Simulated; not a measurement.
## A computed series for AgI: thickness series

Start from AgI in the wurtzite structure (space group P6_3mc, No. 186; a = 4.6506 Å, c = 7.5968 Å). Axes: x lies along a and z along c of the hexagonal cell.

Free-standing slabs (4 atom(s) a layer) normal to the y axis with 15 Å of vacuum; in-plane cell held at bulk.

Computed with r2SCAN, without spin-orbit coupling.

Notes on the quantities. layer's space group: with vacuum.

```csv
variant,band gap,thickness between the outermost nuclei,layer's space group,shortest interatomic distance
base,1.86 eV,–,–,2.848 Å
1 layer,2.49 eV,1.95 Å,Pmn2_1 (No. 31),2.754 Å
2 layers,2.23 eV,5.69 Å,Pmc2_1 (No. 26),2.726 Å
3 layers,2.11 eV,9.71 Å,Pmn2_1 (No. 31),2.726 Å
4 layers,2.04 eV,13.73 Å,Pmc2_1 (No. 26),2.727 Å
```

Spin-orbit coupling, missing from the scalar runs, can matter with I. No phonon test of stability was made.
